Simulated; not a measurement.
Consider the energy change from cell B to cell A (net 1 O added, other atoms rearranged, in a slab cell with four atoms a plane). Reaction: cell B + 1/2 O2 (gas) → cell A. A negative value means that the right-hand side lies lower.

Cell A: a slab of SiC (4H, P6₃mc) cut along (0001), 61 atoms, hexagonal cell of 6.19 Å (33.2 Å²), symmetry P1 within 0.02 Å, 16.6 Å thick under 16 Å of vacuum, in-plane vectors held at the crystal's; planes from bottom to top: H4 | C4 | Si4 | C4 | Si4 | C4 | Si4 | C4 | Si4 | C4 | Si4 | C4 | Si4O | H4O4, its two faces unlike (dipole correction applied); added, foreign or displaced atoms, above the top plane and below the bottom plane and within the planes: four times H bound to 1 C at 1.11 Å; OH bound through O to 1 Si at 1.65 Å; OH bound through O to 1 Si at 1.66 Å; OH bound through O to 1 Si at 1.69 Å; OH bound through O to 1 Si at 1.67 Å; O bound to 1 C at 1.47 Å and 2 Si at 1.62–1.94 Å; spin state with PBE: run without spin, k-point mesh 4×4×1.
```
CELL_PARAMETERS angstrom
      6.18824     0.00000     0.00000
     -3.09412     5.35917     0.00000
      0.00000     0.00000    32.97962
ATOMIC_POSITIONS crystal
  Si 0.19394 0.28688 0.68817
  C  0.00534 0.99116 0.66067
  Si 0.00303 0.99912 0.60337
  C  0.33475 0.16795 0.58393
  Si 0.33426 0.16755 0.52615
  C  0.00110 0.99963 0.50668
  Si 0.00083 0.99995 0.44925
  C  0.16710 0.33347 0.43018
  Si 0.16721 0.33353 0.37252
  C  0.00067 0.00019 0.35316
  Si 0.00065 0.00021 0.29571
  C  0.33398 0.16688 0.27764
  Si 0.17831 0.83769 0.67807
  C  0.97807 0.52604 0.65703
  Si 0.99939 0.49698 0.60126
  C  0.33452 0.66849 0.58347
  Si 0.33486 0.66765 0.52595
  C  0.00037 0.50029 0.50692
  Si 0.00050 0.50026 0.44935
  C  0.16741 0.83339 0.43012
  Si 0.16734 0.83345 0.37249
  C  0.00065 0.50019 0.35313
  Si 0.00065 0.50020 0.29569
  C  0.33399 0.66688 0.27763
  Si 0.66504 0.34581 0.67956
  C  0.51049 0.01115 0.66013
  Si 0.50301 0.00265 0.60275
  C  0.83521 0.16367 0.58345
  Si 0.83449 0.16572 0.52588
  C  0.50092 0.00085 0.50669
  Si 0.50071 0.00047 0.44924
  C  0.66739 0.33369 0.43012
  Si 0.66738 0.33360 0.37249
  C  0.50068 0.00023 0.35315
  Si 0.50066 0.00021 0.29570
  C  0.83399 0.16686 0.27763
  Si 0.67195 0.84138 0.68003
  C  0.48606 0.50371 0.66214
  Si 0.49516 0.49954 0.60388
  C  0.83041 0.66558 0.58404
  Si 0.83240 0.66667 0.52623
  C  0.50024 0.50013 0.50661
  Si 0.50055 0.50015 0.44922
  C  0.66736 0.83362 0.43016
  Si 0.66733 0.83358 0.37251
  C  0.50059 0.50021 0.35316
  Si 0.50062 0.50021 0.29572
  C  0.83395 0.66687 0.27764
  H  0.33397 0.16692 0.24410
  H  0.33407 0.66689 0.24409
  H  0.83399 0.16678 0.24409
  H  0.83388 0.66690 0.24410
  O  0.20389 0.25559 0.73760
  H  0.36689 0.28339 0.74710
  O  0.18042 0.80407 0.72792
  H  0.34107 0.83757 0.73904
  O  0.65638 0.37197 0.73037
  H  0.80997 0.40222 0.74335
  O  0.66679 0.86132 0.73036
  H  0.82759 0.92790 0.74406
  O  0.98457 0.37010 0.69002
```

Cell B: a slab of SiC (4H, P6₃mc) cut along (0001), 60 atoms, hexagonal cell of 6.19 Å (33.2 Å²), symmetry P1 within 0.02 Å, 16.5 Å thick under 16 Å of vacuum, in-plane vectors held at the crystal's; planes from bottom to top: H4 | C4 | Si4 | C4 | Si4 | C4 | Si4 | C4 | Si4 | C4 | Si4 | C4 | Si4 | H4O4, its two faces unlike (dipole correction applied); added, foreign or displaced atoms, above the top plane and below the bottom plane: four times H bound to 1 C at 1.11 Å; four times OH bound through O to 1 Si at 1.67 Å; spin state with PBE: run without spin, k-point mesh 4×4×1.
```
CELL_PARAMETERS angstrom
      6.18824     0.00000     0.00000
     -3.09412     5.35917     0.00000
      0.00000     0.00000    32.42747
ATOMIC_POSITIONS crystal
  Si 0.17241 0.34059 0.68990
  C  0.00642 0.00644 0.67101
  Si 0.00699 0.00561 0.61242
  C  0.34032 0.17224 0.59295
  Si 0.34024 0.17214 0.53432
  C  0.00689 0.00545 0.51466
  Si 0.00681 0.00538 0.45622
  C  0.17347 0.33870 0.43678
  Si 0.17340 0.33863 0.37816
  C  0.00673 0.00528 0.35847
  Si 0.00669 0.00525 0.30005
  C  0.34002 0.17191 0.28167
  Si 0.17241 0.84059 0.68990
  C  0.00642 0.50644 0.67101
  Si 0.00699 0.50561 0.61242
  C  0.34032 0.67224 0.59295
  Si 0.34024 0.67214 0.53432
  C  0.00689 0.50545 0.51466
  Si 0.00681 0.50538 0.45622
  C  0.17347 0.83870 0.43678
  Si 0.17340 0.83863 0.37816
  C  0.00673 0.50528 0.35847
  Si 0.00669 0.50525 0.30005
  C  0.34002 0.67191 0.28167
  Si 0.67241 0.34059 0.68990
  C  0.50642 0.00644 0.67101
  Si 0.50699 0.00561 0.61242
  C  0.84032 0.17224 0.59295
  Si 0.84024 0.17214 0.53432
  C  0.50689 0.00545 0.51466
  Si 0.50681 0.00538 0.45622
  C  0.67347 0.33870 0.43678
  Si 0.67340 0.33863 0.37816
  C  0.50673 0.00528 0.35847
  Si 0.50669 0.00525 0.30005
  C  0.84002 0.17191 0.28167
  Si 0.67241 0.84059 0.68990
  C  0.50642 0.50644 0.67101
  Si 0.50699 0.50561 0.61242
  C  0.84032 0.67224 0.59295
  Si 0.84024 0.67214 0.53432
  C  0.50689 0.50545 0.51466
  Si 0.50681 0.50538 0.45622
  C  0.67347 0.83870 0.43678
  Si 0.67340 0.83863 0.37816
  C  0.50673 0.50528 0.35847
  Si 0.50669 0.50525 0.30005
  C  0.84002 0.67191 0.28167
  H  0.34001 0.17190 0.24756
  H  0.34001 0.67190 0.24756
  H  0.84001 0.17190 0.24756
  H  0.84001 0.67190 0.24756
  O  0.16118 0.35269 0.74119
  H  0.24526 0.27471 0.75489
  O  0.16118 0.85269 0.74119
  H  0.24526 0.77471 0.75489
  O  0.66118 0.35269 0.74119
  H  0.74526 0.27471 0.75489
  O  0.66118 0.85269 0.74119
  H  0.74526 0.77471 0.75489
```

Reference: an isolated O2 molecule (triplet) in a box of 11 × 11 × 13 Å.

Computed with an electronic-structure code (plane waves, PAW), the program's default PAW set, cutoff 420 eV, 500 eV for r2SCAN. The structures are at rest with PBE, within the held lattices; other levels are single points on them. HSE06 runs on coarser k-point meshes, mended by the PBE difference between the two meshes. Neutral cells; Fermi-Dirac smearing of at most 0.05 eV in the solids, energies taken to zero width. The lattices are those relaxed with PBE, so at other levels the solids can be strained, which adds to the spread. Larger cells are relaxed from a start prepared with the learned potential CHGNet, on a coarser mesh till forces fall under 0.03 eV/Å, which some starts already meet. A dispersion term (D3(BJ), or D4 for r2SCAN) was computed beside these levels and is taken off wherever the name lacks it. Nuclei at rest; no vibrational terms. Cells are local rest points, mostly with their start's symmetry. Values are for these cell sizes.

Problem. What value does r2SCAN give?

Solution. 0.63 eV, for cell B + 1/2 O2 (gas) → cell A.

Problem. How does the value move with the functional?

Solution. 
| Method | value (eV) | less r2SCAN |
|---|---|---|
| PBE | 0.80 | 0.17 |
| HSE06 | 0.70 | 0.07 |

The levels shown span 0.17 eV, from r2SCAN (0.63) to PBE (0.80).

The program is a first-principles code.
